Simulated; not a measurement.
Start of a relaxation of hcp Mg (1 1 0) on monoclinic HfO2 (1 0 0) (film strained to the substrate, faces as cut), prepared with a machine-learned potential:

```yaml
crystal:
  lattice:
    - [5.35245, 0.00000, -0.00741]
    - [0.00000, 5.21201, -0.00399]
    - [0.40915, -2.19208, 26.60954]
  atoms:
    - { symbol: Hf, position: [0.40614, 0.59258, 0.08026] }
    - { symbol: Hf, position: [0.91920, 0.51860, 0.16434] }
    - { symbol: Hf, position: [0.41990, 0.11408, 0.16441] }
    - { symbol: Hf, position: [0.91288, 0.96423, 0.07940] }
    - { symbol: O, position: [0.61784, 0.81788, 0.03876] }
    - { symbol: O, position: [0.74029, 0.25515, 0.20335] }
    - { symbol: O, position: [0.23993, 0.41072, 0.20339] }
    - { symbol: O, position: [0.11738, 0.70050, 0.04124] }
    - { symbol: O, position: [0.64555, 0.29830, 0.10912] }
    - { symbol: O, position: [0.68049, 0.79699, 0.13312] }
    - { symbol: O, position: [0.18067, 0.80858, 0.13490] }
    - { symbol: O, position: [0.14589, 0.28216, 0.11011] }
    - { symbol: Hf, position: [0.23405, 0.65534, 0.26902] }
    - { symbol: Hf, position: [0.74424, 0.60308, 0.35382] }
    - { symbol: Hf, position: [0.24466, 0.19129, 0.35375] }
    - { symbol: Hf, position: [0.73416, 0.06670, 0.26910] }
    - { symbol: O, position: [0.41543, 0.92229, 0.22952] }
    - { symbol: O, position: [0.56294, 0.33857, 0.39448] }
    - { symbol: O, position: [0.06291, 0.49034, 0.39458] }
    - { symbol: O, position: [0.91465, 0.76584, 0.22937] }
    - { symbol: O, position: [0.47806, 0.38316, 0.30174] }
    - { symbol: O, position: [0.50132, 0.87788, 0.32235] }
    - { symbol: O, position: [0.00163, 0.88954, 0.32228] }
    - { symbol: O, position: [0.97820, 0.36680, 0.30182] }
    - { symbol: Hf, position: [0.05961, 0.73811, 0.45839] }
    - { symbol: Hf, position: [0.57103, 0.66933, 0.54522] }
    - { symbol: Hf, position: [0.07079, 0.28807, 0.54169] }
    - { symbol: Hf, position: [0.56087, 0.14595, 0.45868] }
    - { symbol: O, position: [0.23756, 0.00650, 0.42087] }
    - { symbol: O, position: [0.34307, 0.46361, 0.58569] }
    - { symbol: O, position: [0.85877, 0.54368, 0.58460] }
    - { symbol: O, position: [0.73735, 0.84594, 0.42052] }
    - { symbol: O, position: [0.30412, 0.46680, 0.49000] }
    - { symbol: O, position: [0.33430, 0.96687, 0.51525] }
    - { symbol: O, position: [0.83348, 0.97023, 0.51418] }
    - { symbol: O, position: [0.80140, 0.44853, 0.49030] }
    - { symbol: Mg, position: [0.77628, 0.09980, 0.66746] }
    - { symbol: Mg, position: [0.11338, 0.59226, 0.64839] }
    - { symbol: Mg, position: [0.26669, 0.12886, 0.72008] }
    - { symbol: Mg, position: [0.60884, 0.62752, 0.72018] }
    - { symbol: Mg, position: [0.75764, 0.15780, 0.78185] }
    - { symbol: Mg, position: [0.10408, 0.65618, 0.77737] }
    - { symbol: Mg, position: [0.25274, 0.18554, 0.83924] }
    - { symbol: Mg, position: [0.59991, 0.68624, 0.84070] }
    - { symbol: Mg, position: [0.74839, 0.21642, 0.90006] }
    - { symbol: Mg, position: [0.09770, 0.71590, 0.89880] }
    - { symbol: Mg, position: [0.24402, 0.24487, 0.95597] }
    - { symbol: Mg, position: [0.59534, 0.75042, 0.96275] }
```

These are PBE (plane waves to 420 eV, PAW) values and carry that method's errors. Scalar-relativistic, without spin–orbit coupling; the runs are not spin-polarised. Its k-point mesh 5×5×1, Fermi–Dirac width 0.05 eV.

Held fixed: cell quantities a, b, gamma; free forces relaxed under 0.04 eV/Å.

Question: What does it relax into, and how much energy is released?

Answer: The energy falls by 1.726 eV, and the end has space group P1.

```yaml
crystal:
  lattice:
    - [5.35224, 0.00025, 0.04884]
    - [0.00015, 5.21183, -0.04297]
    - [0.68708, -2.39186, 25.46075]
  atoms:
    - { symbol: Hf, position: [0.49032, 0.51478, 0.06686] }
    - { symbol: Hf, position: [0.98110, 0.46726, 0.15598] }
    - { symbol: Hf, position: [0.48101, 0.05521, 0.15567] }
    - { symbol: Hf, position: [0.98806, 0.91920, 0.06440] }
    - { symbol: O, position: [0.69231, 0.75439, 0.02462] }
    - { symbol: O, position: [0.79812, 0.20420, 0.19743] }
    - { symbol: O, position: [0.29976, 0.36168, 0.19777] }
    - { symbol: O, position: [0.20626, 0.65125, 0.02026] }
    - { symbol: O, position: [0.72053, 0.23946, 0.09946] }
    - { symbol: O, position: [0.74575, 0.73695, 0.12262] }
    - { symbol: O, position: [0.24624, 0.74969, 0.12059] }
    - { symbol: O, position: [0.21921, 0.22803, 0.10093] }
    - { symbol: Hf, position: [0.28817, 0.61082, 0.26628] }
    - { symbol: Hf, position: [0.78304, 0.56890, 0.35597] }
    - { symbol: Hf, position: [0.28327, 0.15560, 0.35611] }
    - { symbol: Hf, position: [0.78803, 0.02381, 0.26620] }
    - { symbol: O, position: [0.46847, 0.87608, 0.22449] }
    - { symbol: O, position: [0.60204, 0.30479, 0.39801] }
    - { symbol: O, position: [0.10047, 0.46056, 0.39805] }
    - { symbol: O, position: [0.96955, 0.71733, 0.22467] }
    - { symbol: O, position: [0.52198, 0.34202, 0.30119] }
    - { symbol: O, position: [0.54927, 0.83784, 0.32112] }
    - { symbol: O, position: [0.04941, 0.85203, 0.32142] }
    - { symbol: O, position: [0.02233, 0.32717, 0.30096] }
    - { symbol: Hf, position: [0.08582, 0.71197, 0.46639] }
    - { symbol: Hf, position: [0.57283, 0.67017, 0.55868] }
    - { symbol: Hf, position: [0.07642, 0.26098, 0.55515] }
    - { symbol: Hf, position: [0.58687, 0.12555, 0.46671] }
    - { symbol: O, position: [0.27489, 0.97229, 0.42470] }
    - { symbol: O, position: [0.28164, 0.53111, 0.59944] }
    - { symbol: O, position: [0.79359, 0.45433, 0.60318] }
    - { symbol: O, position: [0.77327, 0.82015, 0.42409] }
    - { symbol: O, position: [0.33016, 0.43875, 0.49947] }
    - { symbol: O, position: [0.33698, 0.95056, 0.52378] }
    - { symbol: O, position: [0.83757, 0.94966, 0.52137] }
    - { symbol: O, position: [0.82970, 0.43540, 0.50217] }
    - { symbol: Mg, position: [0.65001, 0.19433, 0.65246] }
    - { symbol: Mg, position: [0.02514, 0.72889, 0.64931] }
    - { symbol: Mg, position: [0.15485, 0.23673, 0.71716] }
    - { symbol: Mg, position: [0.49689, 0.74319, 0.71974] }
    - { symbol: Mg, position: [0.64565, 0.27095, 0.77932] }
    - { symbol: Mg, position: [0.98521, 0.77170, 0.77765] }
    - { symbol: Mg, position: [0.13385, 0.30124, 0.84362] }
    - { symbol: Mg, position: [0.47250, 0.80546, 0.84510] }
    - { symbol: Mg, position: [0.62065, 0.33040, 0.90611] }
    - { symbol: Mg, position: [0.96206, 0.83061, 0.90315] }
    - { symbol: Mg, position: [0.09441, 0.34422, 0.96982] }
    - { symbol: Mg, position: [0.46012, 0.88833, 0.97281] }
```
